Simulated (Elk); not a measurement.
```yaml
crystal:
  lattice:
    - [-3.09694, 3.09694, 1.64132]
    - [3.09694, -3.09694, 1.64132]
    - [3.09694, 3.09694, -1.64132]
  atoms:
    - { symbol: Sn, position: [0.01523, 0.01523, 0.00000] }
    - { symbol: Bi, position: [0.25000, 0.75000, 0.50000] }
```

Method: Elk 10.2.4 with PBEsol, all-electron FP-LAPW, Elk's shipped species files, default APW+lo basis.

The set-up and first iterations of an Elk log for SnBi (Imm2, 2 atoms in the cell):

```
│ Elk code version 10.2.4 │

All units are atomic (Hartree, Bohr, etc.)

│ Ground-state run starting from atomic densities │

Lattice vectors :
  -5.852364645       5.852364645       3.101647173
   5.852364645      -5.852364645       3.101647173
   5.852364645       5.852364645      -3.101647173

Unit cell volume      :    424.9277958
Brillouin zone volume :   0.5837467351

Muffin-tin inner radius fraction :   0.1000000000E-01

Nuclei treated as point charges

Species :    1 (Sn)
 parameters loaded from : Sn.in
 name : tin
 nuclear charge    :   -50.00000000
 electronic charge :    50.00000000
 atomic mass :    216395.0920
 muffin-tin radius :    2.600000000
 number of radial points in muffin-tin :    597
 atomic positions (lattice), magnetic fields (Cartesian) :
   1 :   0.00000000  0.00000000  0.00000000    0.00000000  0.00000000  0.00000000

Species :    2 (Bi)
 parameters loaded from : Bi.in
 name : bismuth
   [... lines left out ...]

Muffin-tin radius times maximum |G+k| :    7.000000000
 using average radius
Maximum |G+k| for APW functions       :    2.592592593
Maximum (1/2)|G+k|²                   :    3.360768176
Maximum |G| for potential and density :    12.00000000
 potential will be trimmed for |G| > 2 gkmax
Constant for pseudocharge density :    8
Radial integration step length :    4

G-vector grid sizes :     35    35    35
Number of G-vectors :    12435

Maximum angular momentum used for
 APW functions                      :    8
 outer part of muffin-tin           :    6
 inner part of muffin-tin           :    1

Total nuclear charge    :   -133.0000000
Total core charge       :    98.00000000
Total valence charge    :    35.00000000
Total excess charge     :    0.000000000
Total electronic charge :    133.0000000

Effective Wigner radius, rₛ :   0.9136747648

Number of empty states         :    8
Total number of valence states :   26
Total number of core states    :   98

Total number of local-orbitals :   32

Exchange-correlation functional :     22     0     0
 PBEsol, Phys. Rev. Lett. 100, 136406 (2008)
 gradient requirement :    1
 generalised gradient approximation (GGA)

Smearing type :    3
 Fermi-Dirac
Smearing width :   0.3674930000E-02
Effective electronic temperature (K) :    1160.451112

Mixing type :    3
 Broyden mixing, J. Phys. A: Math. Gen. 17, L317 (1984)

Kohn-Sham potential initialised from atomic data
│ Self-consistent loop started │
│ Loop number : 1 │
 total energy                :     -27759.2909181
│ Loop number : 2 │
 total energy                :     -27759.3248099
RMS change in Kohn-Sham potential (target) :   0.1268480512     (  0.3700000000E-15)
Absolute change in total energy (target)   :   0.3389179004E-01 (  0.3700000000E-13)
│ Loop number : 3 │
 total energy                :     -27759.0297857
RMS change in Kohn-Sham potential (target) :   0.1196864162     (  0.3700000000E-15)
Absolute change in total energy (target)   :   0.2865512442     (  0.3700000000E-13)
│ Loop number : 4 │
 total energy                :     -27755.9810516
RMS change in Kohn-Sham potential (target) :   0.7895836869E-01 (  0.3700000000E-15)
Absolute change in total energy (target)   :    3.120371915     (  0.3700000000E-13)
│ Loop number : 5 │
 total energy                :     -27754.1727855
RMS change in Kohn-Sham potential (target) :   0.2701820114E-01 (  0.3700000000E-15)
Absolute change in total energy (target)   :    2.588359105     (  0.3700000000E-13)
│ Loop number : 6 │
 total energy                :     -27752.8346734
RMS change in Kohn-Sham potential (target) :   0.7710838490E-02 (  0.3700000000E-15)
Absolute change in total energy (target)   :    1.985201848     (  0.3700000000E-13)
│ Loop number : 7 │
 total energy                :     -27752.3237604
RMS change in Kohn-Sham potential (target) :   0.1757911942E-03 (  0.3700000000E-15)
   [... lines left out ...]
```

### Question
How does the run end?

### Answer
The run ended unconverged after 100 iterations. The targets are too tight to reach: the one for the total energy lies below the rounding error of double precision at an energy of this size. The energy itself has settled to within a few millionths of a hartree, so the failure is one of the thresholds, not of a diverging or oscillating density. The log goes on:

```
 total energy                :     -27752.2920959
RMS change in Kohn-Sham potential (target) :   0.5290651981E-08 (  0.3700000000E-15)
   [... lines left out ...]
RMS change in Kohn-Sham potential (target) :   0.5300427116E-08 (  0.3700000000E-15)
Absolute change in total energy (target)   :   0.8763126971E-06 (  0.3700000000E-13)
│ Loop number : 98 │
 total energy                :     -27752.2920961
RMS change in Kohn-Sham potential (target) :   0.5252198478E-08 (  0.3700000000E-15)
Absolute change in total energy (target)   :   0.2329830750E-05 (  0.3700000000E-13)
│ Loop number : 99 │
 total energy                :     -27752.2920985
RMS change in Kohn-Sham potential (target) :   0.5471856135E-08 (  0.3700000000E-15)
Absolute change in total energy (target)   :   0.1781532774E-05 (  0.3700000000E-13)
│ Loop number : 100 │
Reached self-consistent loops maximum

Energies :
 Fermi                       :     0.210549317745
 total energy                :     -27752.2920961

Density of states at Fermi energy :    51.92768884
 (states/Hartree/unit cell)

Estimated indirect band gap :   0.1972492845E-02
 from k-point      9 to k-point     15
Estimated direct band gap   :   0.7198705768E-02
 at k-point      9

Charges :
 core                        :    98.00000000
 valence                     :    35.00000000
 interstitial                :    3.799154380
 muffin-tins (core leakage)
  species :    1 (Sn)
   atom    1                 :    48.03234280     (  0.6712800414E-04)
  species :    2 (Bi)
   atom    1                 :    81.16850282     (  0.6788970021E-03)
 total in muffin-tins        :    129.2008456
 total calculated charge     :    132.9957630
 total charge                :    133.0000000
 error                       :   0.4236982709E-02

│ Self-consistent loop stopped │
```

The starting cell comes from a database of computed structures (which also holds hypothetical and non-ambient phases and stackings), without a prior relaxation at this level. Its lattice was rescaled by up to half a per cent. One atom was moved a little off its site on purpose. Spin-orbit coupling is off. Values depend on the basis (sphere radii, cutoffs, local orbitals), which need not be converged.

The run was DFT, PBEsol, all-electron FP-LAPW, Elk's shipped species files, default APW+lo basis. Main settings of its input:

```
setting          value
-------  -------------
xctype              22
swidth   0.00367493 Ha
ngridk           5 5 5
epspot      3.7e-16 Ha
epsengy     3.7e-14 Ha
maxscl             100
```
